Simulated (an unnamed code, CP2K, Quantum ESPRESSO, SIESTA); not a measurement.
MnS (P1, 4 atoms in the cell) computed with different codes at matched settings

Self-consistent single point, at a second geometry (atoms moved at random). First geometry:

```
CELL_PARAMETERS angstrom
      5.22000     2.61000     2.61000
      2.61000     5.22000     2.61000
      2.61000     2.61000     5.22000
ATOMIC_POSITIONS crystal
  Mn 0.00000 0.00000 0.00000
  Mn 0.50000 0.50000 0.50000
  S  0.25000 0.25000 0.25000
  S  0.75000 0.75000 0.75000
```
Moments meant for the start (each program seeds them in its own way; μB, in the order of the atoms Mn Mn S S): 5.0 -5.0 0.0 0.0.

Second geometry:
```yaml
crystal:
  lattice:
    - [5.22000, 2.61000, 2.61000]
    - [2.61000, 5.22000, 2.61000]
    - [2.61000, 2.61000, 5.22000]
  atoms:
    - { symbol: Mn, position: [0.99390, 0.99136, 0.01304], spin: 5.0 }
    - { symbol: Mn, position: [0.47963, 0.51399, 0.50030], spin: -5.0 }
    - { symbol: S, position: [0.25529, 0.25140, 0.24864] }
    - { symbol: S, position: [0.77118, 0.74325, 0.73803] }
```
(The spins are starting values, not results.)

Shared settings, as the unnamed code writes them: kpoints.mp_grid.grid = 4 4 4; scf.occupations.method = fermi_dirac; scf.occupations.width = 0.02 eV. Potentials and cutoffs stand in the table.

```
code                                                                                                                                model  ΔF from the first geometry (meV/atom)  pressure (GPa)  largest force (eV/Å)  gap on the mesh (eV)       cutoff
----------------  -----------------------------------------------------------------------------------------------------------------------  -------------------------------------  --------------  --------------------  --------------------  -----------
SIESTA            GGA PBE, numerical atomic orbitals DZP, PseudoDojo PBE standard norm-conserving potentials (rewritten from UPF to PSML)                                    4.7           -4.41                 0.290                 1.260  grid 400 Ry
unnamed                                                                                                            PBE, default PAW files                                    3.4           -3.17                 0.240                 0.850      default
CP2K                                                              PBE, GPW, DZVP-MOLOPT-SR-GTH basis, GTH-PBE potentials (GTH_POTENTIALS)                                    4.1           -3.20                 0.266                 1.131  grid 600 Ry
Quantum ESPRESSO                                                                        PBE, SSSP 1.1.2 efficiency (PBE) pseudopotentials                                    3.5           -3.20                 0.244                 0.878        50 Ry
```

Size of the force on each atom (eV/Å): Sizes of forces hide their directions.

| code | Mn1 | Mn2 | S3 | S4 |
|---|---|---|---|---|
| SIESTA | 0.085 | 0.290 | 0.183 | 0.208 |
| unnamed code | 0.056 | 0.240 | 0.174 | 0.144 |
| CP2K | 0.072 | 0.266 | 0.171 | 0.163 |
| Quantum ESPRESSO | 0.057 | 0.244 | 0.174 | 0.149 |

Gaps are read on the mesh.

On the unnamed code's run: the magnetic order is the one reached from the typed start; others were not searched systematically.

The spread over the programs that give each value: ΔF from the first geometry within 1.3 meV/atom; pressure within 1.24 GPa; largest force within 0.050 eV/Å; gap on the mesh within 0.410 eV.

SIESTA and CP2K use small atom-centred bases, whose incompleteness enters pressures, forces and empty levels differently from a plane-wave cutoff. The unnamed code's pressure is given at a fixed set of plane waves, as the other plane-wave codes print theirs; with its correction for the finite basis it is -3.13 GPa. In the pressure, SIESTA (by 1.23) lies more than 1 GPa from the median of the plane-wave programs. In the gap, SIESTA (by 0.395) and CP2K (by 0.267) lie more than 0.12 eV from the median of the plane-wave programs.

The starting cell has typed, rounded lattice constants, without a prior relaxation at this level. For this run, on top of that: atoms moved at random.

Keys are those of the unnamed code.
